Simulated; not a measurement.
Start from CsSnBr3 in the cubic perovskite structure (space group Pm-3m, No. 221; a = 5.764 Å). Axes: x, y, z lie along the cube axes.

Modification: tensile biaxial strain of 4.27 % in the plane normal to [001], as in epitaxy on a mismatched substrate; the out-of-plane cell vector and the atoms relax.

Levels (PAW, earlier PAW set): PBEsol (420 eV, spin-orbit coupling left out); PBEsol+SOC (420 eV, with spin-orbit coupling).

The geometry is relaxed with PBEsol.

- PBEsol gap character: direct at A
- PBEsol band gap: 0.46 eV
- PBEsol width of the top valence band: 2.63 eV

### Question
What does PBEsol+SOC give at this geometry for the gap character, band gap and width of the top valence band?

### Answer
The gap character stays direct at A; the band gap falls by 0.28 eV, from 0.46 eV to 0.18 eV; the width of the top valence band decreases by 0.13 eV to 2.50 eV.

Single points use the geometry relaxed with PBEsol. Differences between runs with and without spin-orbit coupling are approximate. Stability against distortions was not tested. Many cubic perovskites are stable only at high temperature; tilts and polar distortions were not tested. A zero or small gap of CsSnBr3 can be the functional's error rather than a property of the material. k-point labels follow each cell's own Brillouin zone.
